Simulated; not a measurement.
A geometry from early in the relaxation of Li on monolayer 1H MoS2, one in a 3x3 cell, started over a Mo atom, above the top S layer.

Host crystal: monolayer 1H MoS2, with a band gap (PBE, scalar-relativistic without spin-orbit coupling).

```xyz
28
Lattice="9.5540 0.0000 0.0000 -4.7770 8.2740 0.0000 0.0000 0.0000 22.5000" Properties=species:S:1:pos:R:3 pbc="T T T"
Mo    -0.0244     1.8318    11.2615
Mo    -1.6523     4.5992    11.2511
Mo    -3.2178     7.3142    11.2513
Mo     3.1854     1.8584    11.2512
Mo     1.5923     4.5967    11.2500
Mo    -0.0242     7.3489    11.2499
Mo     6.3211     1.8583    11.2514
Mo     4.7516     4.5906    11.2583
Mo     3.1700     7.3132    11.2512
S      1.6108     0.8888    12.7826
S     -0.0290     3.7176    12.7846
S     -1.6149     6.4297    12.8034
S      4.7534     0.9125    12.8031
S      3.1706     3.6816    12.8148
S      1.5660     6.4278    12.8022
S      7.8956     0.8879    12.7828
S      6.3295     3.6800    12.8172
S      4.7534     6.4121    12.8171
S      1.5791     0.9072     9.7250
S     -0.0300     3.6803     9.7219
S     -1.6167     6.4288     9.6935
S      4.7535     0.9146     9.6938
S      3.1728     3.6819     9.6874
S      1.5678     6.4277     9.6939
S      7.9272     0.9063     9.7249
S      6.3281     3.6806     9.6858
S      4.7534     6.4106     9.6859
Li    -0.0237     1.8304    14.2270
```

Set-up: 28 atoms; mesh 2x2x1; 0.01 eV smearing; dipole correction on; one frame; held to the part of the start's symmetry that mesh and held atoms allow; spin-polarised, no spin-orbit, no U, no dispersion correction.

Which eighteen of the free atoms feel the largest forces in PBE run with an electronic-structure code, and what are these forces? Held atoms (counted from 1): 5.



| atom | Fx (eV/Å) | Fy | Fz |
|---|---|---|---|
| S10 | -0.14 | 0.08 | 0.24 |
| S16 | 0.14 | 0.08 | 0.24 |
| S11 | 0.00 | -0.17 | 0.23 |
| S19 | -0.08 | 0.04 | -0.17 |
| S25 | 0.08 | 0.04 | -0.16 |
| S20 | 0.00 | -0.09 | -0.15 |
| Mo1 | -0.01 | 0.01 | -0.10 |
| Mo4 | -0.08 | -0.06 | 0.00 |
| Li28 | 0.00 | 0.00 | -0.10 |
| Mo2 | 0.08 | -0.04 | 0.00 |
| S23 | -0.07 | -0.05 | -0.01 |
| Mo3 | 0.01 | 0.08 | 0.00 |
| Mo7 | 0.06 | -0.05 | 0.00 |
| Mo9 | -0.02 | 0.07 | 0.00 |
| S14 | -0.06 | -0.04 | 0.02 |
| S26 | 0.06 | -0.04 | 0.00 |
| S27 | -0.01 | 0.08 | -0.01 |
| S18 | -0.01 | 0.07 | 0.02 |
